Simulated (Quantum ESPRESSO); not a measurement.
Short convergence ladders for MoSi2 (I4mm, 3 atoms in the cell)

```
CELL_PARAMETERS angstrom
     -1.59698     1.59698     3.90537
      1.59698    -1.59698     3.90537
      1.59698     1.59698    -3.90537
ATOMIC_POSITIONS crystal
  Si 0.67140 0.67140 0.00000
  Si 0.33500 0.33500 0.00000
  Mo 0.00000 0.00000 0.00000
```

Base method: PBE, GBRV 1.5 ultrasoft (PBE) pseudopotentials (plane waves; Quantum ESPRESSO).

Base settings: ecutwfc = 40 Ry; ecutrho = 320 Ry; occupations = smearing; smearing = gaussian; degauss = 0.0073499 Ry; potentials = {Si: si_pbe_v1.uspp.F.UPF, Mo: mo_pbe_v1.uspp.F.UPF}; K_POINTS = automatic 5 5 5 0 0 0; conv_thr = 1e-10 Ry; mixing_beta = 0.3.

The count of work is k-points × plane waves × bands × iterations; it is no time. 

**The cutoff for other potential files**

Level: DFT, PBE, plane waves, SSSP 1.1.2 precision (PBE) pseudopotentials.

In this ladder: pseudopotentials = {Si: Si.pbe-n-rrkjus_psl.1.0.0.UPF, Mo: Mo_ONCV_PBE-1.0.oncvpsp.upf}. Moved along: ecutrho.

The mesh stays at the base's, so the ladder's end is converged at best in this setting alone.

Only quantities that move along the ladder and can be compared are tabulated.

| ecutwfc | free energy less the last step's (meV/atom) | pressure (GPa) | count of work / last |
|---|---|---|---|
| 34 Ry | 3.61 | 4.28 | 0.11 |
| 41 Ry | 2.22 | 4.42 | 0.16 |
| 52 Ry | 1.25 | 4.39 | 0.21 |
| 64 Ry | 0.33 | 4.39 | 0.30 |
| 75 Ry | 0.08 | 4.41 | 0.36 |
| 112 Ry | 0.01 | 4.41 | 0.65 |
| 150 Ry | 0.00 | 4.41 | 1.0 |

Coarsest ecutwfc that holds the pressure within 0.1 GPa of the last step, with all finer ones: 41 Ry, at 0.16 of the last step's count of work; the step before is off by 0.14 GPa.

Coarsest ecutwfc that holds the free energy within 1 meV/atom of the last step, with all finer ones: 64 Ry, at 0.30 of the last step's count of work; the step before is off by 1.2 meV/atom.

**The density cutoff**

The second cell is the first with its lattice scaled by 0.98.

The mesh stays at the base's, so the ladder's end is converged at best in this setting alone.

Only quantities that move along the ladder and can be compared are tabulated.

```tsv
ecutrho	free energy less the last step's (meV/atom)	energy of the compressed cell less the first (meV/atom)	pressure (GPa)	largest difference of a force vector from the last step's (eV/Å)
80 Ry	-30.62	66.17	7.05	0.031
120 Ry	-1.45	57.51	4.24	0.001
160 Ry	-1.75	57.60	4.41	0.000
200 Ry	-0.74	57.48	4.25	0.000
240 Ry	-0.55	57.47	4.33	0.000
320 Ry	-0.16	57.46	4.28	0.000
400 Ry	-0.02	57.45	4.28	0.000
480 Ry	-0.03	57.45	4.28	0.000
640 Ry	0.00	57.45	4.28	0.000
```

Coarsest ecutrho that holds the pressure within 0.5 GPa of the last step, with all finer ones: 120 Ry; the step before is off by 2.8 GPa.

Coarsest ecutrho that holds the energy of the compressed cell less the first within 1 meV/atom of the last step, with all finer ones: 120 Ry; the step before is off by 8.7 meV/atom.

Coarsest ecutrho that holds the free energy within 2 meV/atom of the last step, with all finer ones: 120 Ry; the step before is off by 31 meV/atom.

The energy difference between the two cells stays within 1 meV/atom of the last step's from 120 Ry on, the total only from 200 Ry on: much of the error is common to both cells and cancels.

On the base run: the starting cell has typed, rounded lattice constants, without a prior relaxation at this level. Its lattice was rescaled by up to half a per cent. One atom was moved a little off its site on purpose. Spin polarisation is off. In the base run, with a pressure of about 4 GPa the cell is away from its equilibrium volume at this level. Without a gap this mesh is coarse (it stands for a supercell whose shortest vector is 16 Å).
